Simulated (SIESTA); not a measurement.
## Input and output of a self-consistent single point for a sheet of TiSe2 (3 atoms in the cell) (SIESTA)

Method: GGA PBE, numerical atomic orbitals TZP, PseudoDojo PBE standard norm-conserving potentials (rewritten from UPF to PSML) in SIESTA.

Input:

```
# files in the folder: Ti.psml Se.psml (PseudoDojo PBE standard)
SystemName  TiSe2
SystemLabel tise2

NumberOfAtoms                3
NumberOfSpecies              2
%block ChemicalSpeciesLabel
  1 22 Ti
  2 34 Se
%endblock ChemicalSpeciesLabel
LatticeConstant              1.0 Ang
%block LatticeVectors
     3.616017000    0.000000000    0.000000000
    -1.808009000    3.131563000    0.000000000
     0.000000000    0.000000000   16.940023000
%endblock LatticeVectors
AtomicCoordinatesFormat      ScaledCartesian
%block AtomicCoordinatesAndAtomicSpecies
     0.000000000    0.000000000    8.470011500  1
    -0.000002141    2.087709711    9.940015876  2
     1.808010141    1.043853289    7.000007124  2
%endblock AtomicCoordinatesAndAtomicSpecies

XC.functional                GGA
XC.authors                   PBE
PAO.BasisSize                TZP
PAO.EnergyShift              0.005 Ry
MeshCutoff                   300 Ry
%block kgrid.MonkhorstPack
    7   0   0  0.0
    0   7   0  0.0
    0   0   1  0.0
%endblock kgrid.MonkhorstPack
OccupationFunction           FD
ElectronicTemperature        0.05 eV

MaxSCFIterations             150
SCF.Mixer.Method             Pulay
SCF.Mixer.Weight             0.2
SCF.Mixer.History            6
SCF.DM.Tolerance             1.0E-04
Diag.ParallelOverK           true
WriteForces                  true
Charge.Mulliken              end
```

Output, abridged:

```
reinit: Reading from file input.fdf

reinit: System Name: TiSe2
reinit: System Label: tise2

coor:   Atomic-coordinates input format  =     Cartesian coordinates
coor:                                          (in units of alat)

siesta: Atomic coordinates (Bohr) and species
siesta:      0.00000   0.00000  16.00600  1        1
siesta:     -0.00000   3.94520  18.78391  2        2
siesta:      3.41664   1.97260  13.22810  2        3

siesta: System type = slab

initatomlists: Number of atoms, orbitals, and projectors:      3    69    54

siesta: ******************** Simulation parameters ****************************
redata: Spin configuration                          = none
redata: Time-Reversal Symmetry                      = T
redata: Number of Atomic Species                    =        2
redata: Mesh Cutoff                                 =   300.0000 Ry
redata: Net charge of the system                    =     0.0000 |e|
redata: Min. number of SCF Iter                     =        0
redata: Max. number of SCF Iter                     =      150
redata: SCF convergence failure will abort job
redata: SCF mix quantity                            = Hamiltonian
redata: Mix DM or H after convergence               =   F
redata: Recompute H after scf cycle                 =   F
redata: Mix DM in first SCF step                    =   T
redata: No kicks to SCF
redata: DM Mixing Weight for Kicks                  =     0.5000
redata: Require Harris convergence for SCF          =   F
redata: Harris energy tolerance for SCF             =     0.000100 eV
redata: Require DM convergence for SCF              =   T
redata: DM tolerance for SCF                        =     0.000100
redata: Require EDM convergence for SCF             =   F
redata: EDM tolerance for SCF                       =     0.001000 eV
redata: Require H convergence for SCF               =   T
   [... lines left out ...]
diag: Parallel distribution                         =     1 x     1
diag: Used triangular part                          = Lower
diag: Absolute tolerance                            =  0.100E-15
diag: Orthogonalization factor                      =  0.100E-05
diag: Memory factor                                 =  1.0000

superc: Internal auxiliary supercell:     7 x     7 x     1  =      49
superc: Number of atoms, orbitals, and projectors:    147   3381   2646

                        Single-point calculation

superc: Internal auxiliary supercell:     7 x     7 x     1  =      49
superc: Number of atoms, orbitals, and projectors:    147   3381   2646

outcell: Unit cell vectors (Ang):
        3.616017    0.000000    0.000000
       -1.808009    3.131563    0.000000
        0.000000    0.000000   16.940023

outcell: Cell vector modules (Ang)   :    3.616017    3.616018   16.940023
outcell: Cell angles (23,13,12) (deg):     90.0000     90.0000    120.0000
outcell: Cell volume (Ang**3)        :    191.8252
new_DM -- step:     1
Initializing Density Matrix...

Attempting to read DM from file... Failed...
DM filled with atomic data:

InitMesh: MESH = 36 x 36 x 180 = 233280
InitMesh: Mesh cutoff (required, used) =   300.000   312.046 Ry

stepf: Fermi-Dirac step function
        iscf     Eharris(eV)        E_KS(eV)     FreeEng(eV)     dDmax    Ef(eV) dHmax(eV)
   scf:    1    -8195.554599    -8209.401810    -8209.401814  1.798566 -4.495927 15.439512
   scf:    2    -8209.783902    -8213.576430    -8213.586783  0.246075 -5.687203  5.292079
   scf:    3    -8214.158358    -8214.274538    -8214.284660  0.098022 -5.179156  1.097240
   scf:    4    -8213.810577    -8214.176969    -8214.186550  0.047183 -5.323252  2.555266
   scf:    5    -8209.354122    -8212.889812    -8212.890858  0.114405 -4.785970  8.083147
   scf:    6    -8211.927840    -8213.914889    -8213.924713  0.127919 -5.419765  4.293499
   [... 3 lines left out ...]
   scf:   10    -8214.334686    -8214.334256    -8214.344078  0.003427 -5.133151  0.002067
   scf:   11    -8214.334259    -8214.334258    -8214.344078  0.000032 -5.132924  0.001258
   scf:   12    -8214.334180    -8214.334228    -8214.344059  0.000312 -5.131634  0.026769
   scf:   13    -8214.334271    -8214.334255    -8214.344077  0.000250 -5.132592  0.004681
   scf:   14    -8214.334261    -8214.334258    -8214.344078  0.000064 -5.132666  0.000325
SCF Convergence by DM+H criterion
max |DM_out - DM_in|         :     0.0000641222
max |H_out - H_in|      (eV) :     0.0003248266
SCF cycle converged after 14 iterations

Using DM_out to compute the final energy and forces

siesta: E_KS(eV) =            -8214.3343

siesta: E_KS - E_eggbox =     -8214.3343

siesta: Atomic forces (eV/Ang):
     1   -0.000000    0.000000   -0.000000
     2   -0.000261    0.000150    0.631112
     3    0.000261   -0.000150   -0.631112
   Tot   -0.000000   -0.000000    0.000000
   Max    0.631112
   Res    0.297509    sqrt( Sum f_i^2 / 3N )
   Max    0.631112    constrained

Stress tensor Voigt[x,y,z,yz,xz,xy] (kbar):        0.40        0.66      -15.88       -0.00        0.01        0.23
(Free)E + p*V (eV/cell)    -8213.7528
Target enthalpy (eV/cell)    -8214.3441

siesta: Program's energy decomposition (eV):
siesta: Ebs     =     -1574.120472
siesta: Eions   =      9347.957610
siesta: Ena     =       633.247209
siesta: Ekin    =      4908.071700
siesta: Enl     =     -2874.235411
siesta: Eso     =         0.000000
siesta: Edftu   =         0.000000
siesta: DEna    =        21.819931
siesta: DUscf   =         0.483558
siesta: DUext   =         0.000000
siesta: Ex      =     -1471.557944
siesta: Ec      =       -84.205691
siesta: Exc     =     -1555.763636
siesta: Eharris =     -8214.334261
siesta: Etot    =     -8214.334258
siesta: FreeEng =     -8214.344078

siesta: Atomic forces (eV/Ang):
siesta:      1   -0.000000    0.000000   -0.000000
siesta:      2   -0.000261    0.000150    0.631112
siesta:      3    0.000261   -0.000150   -0.631112
siesta: ----------------------------------------
siesta:    Tot   -0.000000   -0.000000    0.000000

siesta: Stress tensor (static) (eV/Ang**3):
siesta:     0.000251    0.000141    0.000004
siesta:     0.000141    0.000414   -0.000002
siesta:     0.000004   -0.000002   -0.009912

siesta: Cell volume =        191.825179 Ang**3

siesta: Pressure (static):
siesta:                Solid            Molecule  Units
siesta:           0.00003357         -0.00000156  Ry/Bohr**3
siesta:           0.00308220         -0.00014314  eV/Ang**3
   [... lines left out ...]
siesta:           4.93822111         -0.22933829  kBar
   [... lines left out ...]
mulliken: Atomic and Orbital Populations:

Species: Ti
Atom  Qatom  Qorb
               3s      4s      4s      4s      3py     3pz     3px     4py
               4pz     4px     3dxy    3dyz    3dz2    3dxz    3dx2-y2 3dxy
               3dyz    3dz2    3dxz    3dx2-y2 3dxy    3dyz    3dz2    3dxz
               3dx2-y2
   1 12.075   1.913   0.210   0.384  -0.189   1.986   1.981   1.986   0.397
              0.462   0.397   0.430   0.592   0.309   0.592   0.430  -0.126

             -0.229  -0.072  -0.230  -0.126   0.160   0.297   0.064   0.297

              0.160

Species: Se
Atom  Qatom  Qorb
               4s      4s      4s      4py     4pz     4px     4py     4pz
               4px     4py     4pz     4px     3dxy    3dyz    3dz2    3dxz
               3dx2-y2 4dxy    4dyz    4dz2    4dxz    4dx2-y2
   2 15.962   1.323  -0.085   0.483   1.065   1.463   1.065   0.134  -0.102
              0.134   0.117   0.138   0.117   2.000   1.999   2.001   1.999

              2.000   0.029   0.020   0.015   0.020   0.029
   3 15.962   1.323  -0.085   0.483   1.065   1.463   1.065   0.134  -0.102
              0.134   0.117   0.138   0.117   2.000   1.999   2.001   1.999

              2.000   0.029   0.020   0.015   0.020   0.029

mulliken: Qtot =       44.000

Mulliken Atomic Populations:
Atom #   charge [q] valence [e]  Species
     1    -0.075478   12.075478  Ti
     2     0.037739   15.962261  Se
     3     0.037739   15.962261  Se
 Total    -0.000000

siesta: Electric dipole (a.u.)  =   -0.000000   -0.000000   -0.000000
siesta: Electric dipole (Debye) =   -0.000000   -0.000000   -0.000000
```

The run converged in 14 iterations.

The starting cell was generated: these elements placed on a structure prototype, without a prior relaxation; it need not be a known phase or ordering of this composition. Spin polarisation is off, so a magnetic state, if there is one, cannot be reached. Values carry the incompleteness of an atom-centred basis. Mulliken charges depend strongly on the basis: the slightly negative charge on Ti doesn't mean that Ti takes electrons from Se.
